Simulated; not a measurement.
We consider LuI3 (model structure, started from the ReO3 type, Pm-3m, No. 221, 4 atoms in the cell), described by dielectric-dependent PBEsol hybrid (PAW).

Numerical settings: plane-wave cutoff 460 eV, 4×4×4 k mesh, Fermi–Dirac smearing 0.01 eV, exact-exchange fraction 0.227 as found, scalar-relativistic PAW data made under PBE.

Cell (relaxed with PBEsol):

```
CELL_PARAMETERS angstrom
      5.84354     0.00000     0.00000
      0.00000     5.84354     0.00000
      0.00000     0.00000     5.84354
ATOMIC_POSITIONS crystal
  Lu 0.00000 0.00000 0.00000
  I  0.50000 0.00000 0.00000
  I  0.00000 0.00000 0.50000
  I  0.00000 0.50000 0.00000
```

**Question.** What does this level give for the band gap and smallest direct gap on the k points sampled?

**Answer.** 
* **band gap**: 3.64 eV (on the SCF k mesh)
* **smallest direct gap on the k points sampled**: 4.16 eV

Note: the relaxation could raise the start's symmetry but not lower it, so the cell can be a saddle point.

Spin–orbit coupling is not included; with these elements it can move the gap by several tenths of an eV or more.

Computed values are for the static lattice.

A model structure was made by putting elements into a prototype or built by hand; it is no filed structure, need not be a known phase, and can be a saddle point held by its symmetry.

The program is a first-principles code.
